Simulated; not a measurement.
Step 1 of the relaxation of Ti on the Al site in Al3Ti (I4/mmm), charge 0: positions (Å) and forces (eV/Å). Calculation: PBE, PAW (plane waves to 420 eV). 3×3×4 shifted k-points, no spin polarisation. The relaxation began from host sites. No random moves were made, so the site's symmetry is held.

```
64
Lattice="7.6916 7.6916 0.0000 -7.6916 7.6916 0.0000 0.0000 0.0000 8.6212" Properties=species:S:1:pos:R:3:forces:R:3 pbc="T T T"
Ti     0.0000     0.0000     0.0000    0.0000    0.0000    0.0000
Ti    -1.9229     1.9229     4.3106   -0.3189    0.3189    0.0000
Ti     1.9229     1.9229     4.3106    0.3189    0.3189    0.0000
Ti     0.0000     3.8458     0.0000    0.0000   -0.1179    0.0000
Ti     0.0000     0.0000     4.3106    0.0000    0.0000    0.0000
Al    -1.9229     1.9229     0.0000   -0.0347    0.0347    0.0000
Al     0.0000     1.9229     2.1553    0.0000    0.0693    0.0891
Al     0.0000     1.9229     6.4659    0.0000    0.0693   -0.0891
Al    -1.9229     3.8458     2.1553    0.0025    0.0285   -0.0235
Al    -1.9229     3.8458     6.4659    0.0025    0.0285    0.0235
Al     1.9229     1.9229     0.0000    0.0347    0.0347    0.0000
Al     0.0000     3.8458     4.3106    0.0000   -0.0154    0.0000
Al     1.9229     3.8458     2.1553   -0.0025    0.0285   -0.0235
Al     1.9229     3.8458     6.4659   -0.0025    0.0285    0.0235
Al     0.0000     5.7687     2.1553    0.0000    0.0419   -0.0285
Al     0.0000     5.7687     6.4659    0.0000    0.0419    0.0285
Ti    -3.8458     3.8458     0.0000    0.0000    0.0000    0.0000
Ti    -5.7687     5.7687     4.3106    0.3189   -0.3189    0.0000
Ti    -1.9229     5.7687     4.3106   -0.0131   -0.0131    0.0000
Ti    -3.8458     7.6916     0.0000   -0.1179    0.0000    0.0000
Al    -3.8458     3.8458     4.3106    0.0000    0.0000    0.0000
Al    -5.7687     5.7687     0.0000    0.0347   -0.0347    0.0000
Al    -3.8458     5.7687     2.1553    0.0285    0.0025   -0.0235
Al    -3.8458     5.7687     6.4659    0.0285    0.0025    0.0235
Al    -5.7687     7.6916     2.1553    0.0693    0.0000    0.0891
Al    -5.7687     7.6916     6.4659    0.0693    0.0000   -0.0891
Al    -1.9229     5.7687     0.0000    0.0123    0.0123    0.0000
Al    -3.8458     7.6916     4.3106   -0.0154    0.0000    0.0000
Al    -1.9229     7.6916     2.1553    0.0419    0.0000   -0.0285
Al    -1.9229     7.6916     6.4659    0.0419    0.0000    0.0285
Al    -3.8458     9.6145     2.1553    0.0285   -0.0025   -0.0235
Al    -3.8458     9.6145     6.4659    0.0285   -0.0025    0.0235
Ti     3.8458     3.8458     0.0000    0.0000    0.0000    0.0000
Ti     1.9229     5.7687     4.3106    0.0131   -0.0131    0.0000
Ti     5.7687     5.7687     4.3106   -0.3189   -0.3189    0.0000
Ti     3.8458     7.6916     0.0000    0.1179    0.0000    0.0000
Al     3.8458     3.8458     4.3106    0.0000    0.0000    0.0000
Al     1.9229     5.7687     0.0000   -0.0123    0.0123    0.0000
Al     3.8458     5.7687     2.1553   -0.0285    0.0025   -0.0235
Al     3.8458     5.7687     6.4659   -0.0285    0.0025    0.0235
Al     1.9229     7.6916     2.1553   -0.0419    0.0000   -0.0285
Al     1.9229     7.6916     6.4659   -0.0419    0.0000    0.0285
Al     5.7687     5.7687     0.0000   -0.0347   -0.0347    0.0000
Al     3.8458     7.6916     4.3106    0.0154    0.0000    0.0000
Al     5.7687     7.6916     2.1553   -0.0693    0.0000    0.0891
Al     5.7687     7.6916     6.4659   -0.0693    0.0000   -0.0891
Al     3.8458     9.6145     2.1553   -0.0285   -0.0025   -0.0235
Al     3.8458     9.6145     6.4659   -0.0285   -0.0025    0.0235
Ti     0.0000     7.6916     0.0000    0.0000    0.0000    0.0000
Ti    -1.9229     9.6145     4.3106   -0.0131    0.0131    0.0000
Ti     1.9229     9.6145     4.3106    0.0131    0.0131    0.0000
Ti     0.0000    11.5375     0.0000    0.0000    0.1179    0.0000
Al     0.0000     7.6916     4.3106    0.0000    0.0000    0.0000
Al    -1.9229     9.6145     0.0000    0.0123   -0.0123    0.0000
Al     0.0000     9.6145     2.1553    0.0000   -0.0419   -0.0285
Al     0.0000     9.6145     6.4659    0.0000   -0.0419    0.0285
Al    -1.9229    11.5375     2.1553    0.0025   -0.0285   -0.0235
Al    -1.9229    11.5375     6.4659    0.0025   -0.0285    0.0235
Al     1.9229     9.6145     0.0000   -0.0123   -0.0123    0.0000
Al     0.0000    11.5375     4.3106    0.0000    0.0154    0.0000
Al     1.9229    11.5375     2.1553   -0.0025   -0.0285   -0.0235
Al     1.9229    11.5375     6.4659   -0.0025   -0.0285    0.0235
Al     0.0000    13.4604     2.1553    0.0000   -0.0693    0.0891
Al     0.0000    13.4604     6.4659    0.0000   -0.0693   -0.0891
```

The cell's energy here lies 0.065 eV above the relaxed end, reached after 4 steps.
